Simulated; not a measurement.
Base system: TiB2 (space group P6/mmm, No. 191; a = 3.017 Å, c = 3.185 Å).

Computed with an electronic-structure code, PBEsol, PAW, cutoff 420 eV, no SOC.

Base values:

| Quantity | Result |
|---|---|
| Pressure | 0.0 GPa |
| Band gap | zero |

Modification: every lattice vector is shortened by 4.20 %, atoms relaxed at fixed cell.

Task: What does the calculation give for the pressure, energy relative to the base and band gap after the change?

Result: The pressure (mean of the normal stresses, compression positive) goes from zero to 44.1 GPa; the energy grows by about 126 meV/atom; the band gap stays zero.

The cells carry an imposed strain or load. Whether these cells are dynamically stable was not tested. All final runs are without spin polarisation.
